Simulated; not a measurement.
The reference is MgSe in the rock salt structure (space group Fm-3m, No. 225; a = 5.5080 Å). Axes: x, y, z lie along the cube axes.

Level of theory: PBE (PAW, no spin-orbit coupling).

Now apply this change: the cell is stretched by 1.50 % along z with no lateral relaxation; the atoms relax in the strained cell.

**Question.** Predict the stress tensor and what it implies for the stiffness.

**Answer.** Stress of the strained cell less that of the base (GPa, compression positive):
```
  -0.49    0.00    0.00
   0.00   -0.49    0.00
   0.00    0.00   -1.57
```

Then −Δσ_ii/ε with ε = 0.0150 gives secant stiffness values (nonlinear terms included at this strain): C33 ≈ 104 GPa, C13 ≈ 33 GPa and C23 ≈ 33 GPa.

Whether these cells are dynamically stable was not tested.
